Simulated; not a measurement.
## KBr under a change: biaxial strain +0.83 %, plane normal [111], relaxed out of plane

Start from KBr in the rock salt structure (space group Fm-3m, No. 225; a = 6.7055 Å). Axes: x, y, z lie along the cube axes.

Now apply this change: biaxial strain +0.83 %, plane normal [111], relaxed out of plane (Cartesian); in-plane vectors clamped, the third vector and the atoms free.

All numbers come from DFT with PBE, PAW potentials and a 420 eV plane-wave cutoff, scalar-relativistic without spin-orbit coupling. Γ-centred 9×9×9 mesh, Fermi–Dirac width 0.05 eV.

The volume per atom goes up by 0.316 Å³ (37.69 Å³ → 38.00 Å³) and the space group changes from Fm-3m (No. 225) to R-3m (No. 166). The shortest interatomic distance grows by 0.0096 Å to 3.362 Å and the energy increases by 0.3 meV/atom. The pressure (mean of the normal stresses, compression positive) goes from zero to -1.1 kbar and the band gap decreases by 0.04 eV, from 4.31 eV to 4.27 eV. The gap character remains direct at Γ and the electron mass is still 0.39 mₑ (at Γ). The valence-band top at Γ (three highest levels, from the VBM) goes from 0.00, 0.00, 0.00 eV to 0.00, -0.03, -0.03 eV and the out-of-plane strain comes out as -0.81 %. The ratio −ε⊥/ε∥ is 0.98 and the mean in-plane stress (compression positive) comes out as -0.2 GPa.

Effective masses come from finite differences of ±0.01 Å⁻¹. No phonon test of stability was made. Labels are those of the standard path for the cell's own space group.
